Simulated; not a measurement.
An input (plane-wave PAW DFT at the PBEsol level (420 eV), no spin-orbit coupling):

Input:
```yaml
crystal:
  lattice:
    - [4.9127428619, 0, 0]
    - [0, 3.6968373238, 0]
    - [0, 0, 7.0050945406]
  atoms:
    - { symbol: Ni, position: [0.5422901927, 0.25, 0.7924411606] }
    - { symbol: Ni, position: [0.0422901927, 0.25, 0.7075588394] }
    - { symbol: Ni, position: [0.4577098073, 0.75, 0.2075588394] }
    - { symbol: Ni, position: [0.9577098073, 0.75, 0.2924411606] }
    - { symbol: Ni, position: [0.1714943284, 0.25, 0.0602761133] }
    - { symbol: Ni, position: [0.6714943284, 0.25, 0.4397238867] }
    - { symbol: Ni, position: [0.8285056716, 0.75, 0.9397238867] }
    - { symbol: Ni, position: [0.3285056716, 0.75, 0.5602761133] }
    - { symbol: Si, position: [0.7081937712, 0.25, 0.1133872678] }
    - { symbol: Si, position: [0.2081937712, 0.25, 0.3866127322] }
    - { symbol: Si, position: [0.2918062288, 0.75, 0.8866127322] }
    - { symbol: Si, position: [0.7918062288, 0.75, 0.6133872678] }
basis: { ecutwfc: 420, ecutrho_ratio: 4, xc_grid: 2, fft_grid_basis: typed }
kpoints: { mp_grid: { grid: [8, 10, 6] } }
hamiltonian:
  xc: pbesol
  dispersion: none
  pseudopotentials: { kind: paw }
scf: { occupations: { method: fermi_dirac, width: 0.05 } }
relax: { f_tol: 0.01, max_steps: 60, cell: { stress_tol: 0.02, p_target: 0.7 } }
output: { forces: true, stress: true }
checkpoint: { write: state.ck, write_every: 1000 }
```

Task: Which symmetry and how many k-points will the program report, and about how many plane waves at Γ?

Result: Space group Pnma (ITA 62) with 8 operations, k-points 120 of 480, and 2479 plane waves at Γ.

Load acts through the strain it causes; cell and atoms are relaxed under it. Stability against distortions was not tested. All final runs are without spin polarisation. The cell was made from Ni$_{2}$Si (space group Pnma, No. 62; non-magnetic) by this change: pressure 0.7 GPa.
